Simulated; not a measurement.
A thermal frame of MoSi2 (C11b type), cell Si36Mo18, started from the crystal [in the run: it stayed crystalline; mean temperature 1747 K (target 1720 K); density 5.91 g/cm³, volume +6 % from the start crystal's; under uneven stress (diagonal components 1.3 GPa apart)], from MD with PBE at 1720 K. Computed with r2SCAN (plane waves, PAW).

plane-wave cutoff: 500 eV
k-points: 2x2x2 mesh shifted by half a step
Fermi-Dirac width: 0.148 eV
spin: not polarised; no spin-orbit coupling

A check of the k-sampling: on the last frame of the same run a denser mesh moved the PBE forces by 0.032 eV/Å rms, the static pressure by 0.08 GPa and the free energy by 1 meV/atom.

```xyz
54
Lattice="9.8164 0.0000 0.0000 0.0000 9.8156 0.0000 0.0000 0.0000 7.9909" Properties=species:S:1:pos:R:3 pbc="T T T"
Si     1.7292     1.3488     0.5817
Si     0.0457    -0.3970     1.7956
Si     0.3383    -0.4519     4.6648
Si     1.9616     1.3686     5.8342
Mo     0.4583    -0.5116    -0.7350
Mo     1.9581     1.2275     3.2541
Si     1.9420     4.3624     0.4390
Si     0.3538     2.8160     1.7871
Si     0.1415     2.8036     4.4888
Si     1.8291     4.3519     5.7904
Mo     0.2805     2.7729    -0.7428
Mo     1.7340     4.3994     3.2462
Si     2.0101     7.6795     0.4875
Si     0.1014     5.9333     2.1542
Si     0.3927     6.2013     4.5335
Si     2.0374     7.7245     5.9775
Mo     0.2924     6.0941    -0.6366
Mo     1.9450     7.7056     3.2299
Si     5.1037     1.1630     0.6296
Si     3.4390    -0.6022     2.0016
Si     3.5934    -0.3675     4.3328
Si     5.2003     1.1229     5.9974
Mo     3.6359    -0.4090    -0.5535
Mo     5.3680     1.2307     3.3231
Si     5.5451     4.2227     0.5928
Si     3.4662     2.6587     2.0801
Si     3.5104     3.0051     4.5627
Si     5.1915     4.5466     6.0270
Mo     3.4956     2.9433    -0.7323
Mo     5.2836     4.4973     3.3447
Si     5.2486     7.7476     0.6254
Si     3.3798     5.9930     2.2008
Si     3.7283     5.9514     4.6264
Si     5.3648     7.8408     6.2232
Mo     3.5222     5.7879    -0.6763
Mo     4.9384     7.7475     3.4458
Si     8.4165     1.4309     0.4773
Si     6.7561    -0.4446     2.2503
Si     6.9066    -0.3730     4.6467
Si     8.5375     1.2105     5.8406
Mo     6.8647    -0.4733    -0.6555
Mo     8.5225     1.1779     3.2208
Si     8.5303     4.7960     0.8062
Si     6.8281     2.6434     2.1668
Si     6.7711     2.7487     4.6644
Si     8.4517     4.5531     6.0107
Mo     6.9196     2.8418    -0.7822
Mo     8.5387     4.4902     3.2899
Si     8.3009     7.7793     0.8170
Si     6.6601     5.9746     1.9665
Si     6.5286     6.1422     4.8746
Si     8.7885     7.4442     6.0037
Mo     6.8719     6.1831    -0.4626
Mo     8.3541     7.6777     3.3420
```

Q: Give the forces on all atoms (eV/Å), the static pressure (no kinetic part).

A: 
```csv
atom,Fx Fy Fz
Si1,2.159 -2.208 -0.519
Si2,1.462 -0.699 1.174
Si3,0.104 -0.298 -0.888
Si4,0.068 -1.151 1.100
Mo5,-2.048 0.987 -0.351
Mo6,-1.072 -0.644 0.542
Si7,-0.549 0.661 1.906
Si8,-1.189 0.812 1.947
Si9,0.845 0.182 0.432
Si10,-0.095 1.044 1.372
Mo11,-0.388 1.105 -1.355
Mo12,2.430 -0.036 0.492
Si13,-0.378 -0.135 1.356
Si14,2.891 3.310 -1.513
Si15,-0.178 -1.121 0.599
Si16,0.403 -0.098 -0.211
Mo17,0.816 -1.133 -0.003
Mo18,-2.178 0.146 1.437
Si19,0.837 0.197 0.042
Si20,0.147 0.744 -1.819
Si21,-1.247 0.208 3.149
Si22,-0.159 0.460 0.320
Mo23,-0.444 -0.400 -1.705
Mo24,-3.222 -0.602 0.846
Si25,-2.529 1.147 0.865
Si26,0.990 1.544 -1.452
Si27,0.429 -1.032 0.243
Si28,0.209 -1.824 0.430
Mo29,1.455 -3.595 -0.524
Mo30,-0.732 -1.530 0.154
Si31,-0.910 0.146 1.454
Si32,0.896 0.119 -2.398
Si33,-2.053 1.014 1.127
Si34,-1.663 -0.085 -1.731
Mo35,0.369 4.611 -0.368
Mo36,4.732 -1.146 -1.664
Si37,0.150 -1.678 1.004
Si38,0.179 -0.879 -2.243
Si39,0.022 -0.880 0.904
Si40,-0.023 -0.619 1.308
Mo41,0.598 1.679 0.317
Mo42,0.061 -0.267 0.802
Si43,-0.685 -2.404 -1.918
Si44,1.136 2.083 -1.933
Si45,0.434 1.034 0.193
Si46,0.261 -0.448 -0.118
Mo47,-0.821 -0.383 -0.189
Mo48,-3.039 -1.713 1.382
Si49,0.793 -0.083 -1.065
Si50,0.648 1.308 1.651
Si51,2.173 0.680 -1.918
Si52,-2.432 2.472 -0.313
Mo53,-0.454 -1.558 -3.102
Mo54,0.787 0.956 0.754
```
- static pressure (no kinetic part): -4.61 GPa
